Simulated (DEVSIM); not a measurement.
Device: Co/Ta2O5/p-Ge capacitor, at 300 K.

```
layer (left to right)  material  thickness (nm)  Na (cm⁻³)
---------------------  --------  --------------  ---------
1                         Ta2O5            20.0          -
2                            Ge             440     1.8e18
```

Metal gate on the left, work function 5 eV. Fixed charge at the semiconductor interface -2.9e11 cm⁻² (in units of +e); interface traps 1.2e12 cm⁻² eV⁻¹, uniform in energy, neutral level at 0.3 of the gap above the valence band.

The device is made up for the run: typed textbook-type constants, with dimensions and the other settings drawn at random. Values at 300 K.

```csv
parameter,Ta2O5,Ge
gap (eV),4.4,0.664
affinity (eV),3.3,4
permittivity,24,16
Nc (cm⁻³),-,1.04e19
Nv (cm⁻³),-,6e18
```

Simulated with DEVSIM: 1D Poisson equation in equilibrium, Boltzmann statistics, complete ionisation; no quantum confinement or tunnelling. Metal contacts follow the ideal Schottky-Mott rule: no Fermi-level pinning, no interface dipoles.

The interface trap density was swept, all else fixed.

```json
[
 {"interface trap density (cm^-2 eV^-1)": "0", "flat-band voltage (V)": "0.41", "threshold voltage (band bending 2φF) (V)": "1.65", "minimum of the low-frequency capacitance (μF/cm²)": "0.414"},
 {"interface trap density (cm^-2 eV^-1)": "1e10", "flat-band voltage (V)": "0.41", "threshold voltage (band bending 2φF) (V)": "1.65", "minimum of the low-frequency capacitance (μF/cm²)": "0.415"},
 {"interface trap density (cm^-2 eV^-1)": "1e11", "flat-band voltage (V)": "0.41", "threshold voltage (band bending 2φF) (V)": "1.66", "minimum of the low-frequency capacitance (μF/cm²)": "0.420"},
 {"interface trap density (cm^-2 eV^-1)": "3e11", "flat-band voltage (V)": "0.40", "threshold voltage (band bending 2φF) (V)": "1.67", "minimum of the low-frequency capacitance (μF/cm²)": "0.431"},
 {"interface trap density (cm^-2 eV^-1)": "1e12", "flat-band voltage (V)": "0.39", "threshold voltage (band bending 2φF) (V)": "1.72", "minimum of the low-frequency capacitance (μF/cm²)": "0.470"},
 {"interface trap density (cm^-2 eV^-1)": "1.2e12", "flat-band voltage (V)": "0.38", "threshold voltage (band bending 2φF) (V)": "1.73", "minimum of the low-frequency capacitance (μF/cm²)": "0.481"},
 {"interface trap density (cm^-2 eV^-1)": "2e12", "flat-band voltage (V)": "0.36", "threshold voltage (band bending 2φF) (V)": "1.78", "minimum of the low-frequency capacitance (μF/cm²)": "0.515"}
]
```

From the first row to the last the flat-band voltage goes from 0.41 to 0.36. From the first row to the last the threshold voltage (band bending 2φF) goes from 1.65 to 1.78.
